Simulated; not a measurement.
Base system: a 16-atom supercell of KBr in the rock salt structure (space group Fm-3m, No. 225; a = 6.705 Å) at its relaxed geometry.

The values are results of PBE, spin-orbit coupling left out, not measurements.

Base values:

| Quantity | Value |
|---|---|
| Mean distance from the defect site to its nearest host atoms | 335 pm |

It is then changed as follows: one Br atom is removed, atoms relaxed at fixed cell, starting from a slightly rattled geometry.

Q: What does the calculation give for the largest displacement of a host atom from its site in the perfect cell and mean distance from the defect site to its nearest host atoms after the change?

A: The largest displacement of a host atom from its site in the perfect cell amounts to 0.04 Å; the mean distance from the defect site to its nearest host atoms increases by 3.4 pm to 339 pm.

The cell is small, so the values are those of an ordered compound at a high defect concentration; dilute-limit values will differ. The defect cell was run spin-polarised and ends with only 0.1 μB, whereas an isolated neutral Br vacancy (an F centre) holds one unpaired electron. The distances belong to this nearly unpolarised state.
